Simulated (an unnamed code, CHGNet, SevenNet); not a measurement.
**Equilibrium lattice constant a of HgF (I4/mmm, No. 139; cell taken from a computed entry) at several levels of theory**

No measured value is used here.

| level (code) | value (Å) |
|---|---|
| CHGNet 0.3.0 | 3.854 |
| SevenNet-0 | 3.854 |
| SevenNet-l3i5 | 3.818 |
| LDA (unnamed code) | (withheld) |
| PBE-D3(BJ) (unnamed code) | 3.752 |
| r²SCAN+rVV10 (unnamed code) | (withheld) |

### Question
What belongs in the gaps?

### Answer

- LDA (unnamed code), value (Å): 3.537
- r²SCAN+rVV10 (unnamed code), value (Å): 3.594

Density-functional levels without +SOC have no spin–orbit coupling. CHGNet 0.3.0, SevenNet-0, SevenNet-l3i5, PBE-D3(BJ): the relaxation could not lower the start's symmetry, so the cell can be a saddle point above a distorted one. Cutoffs differ between the levels. The unnamed code's density-functional and Hartree–Fock values are scalar-relativistic unless marked +SOC, with PAW data made under PBE.

Machine-learned potentials (CHGNet 0.3.0, SevenNet-0, SevenNet-l3i5) are trained on DFT data: a solid inside that data is no test of them.
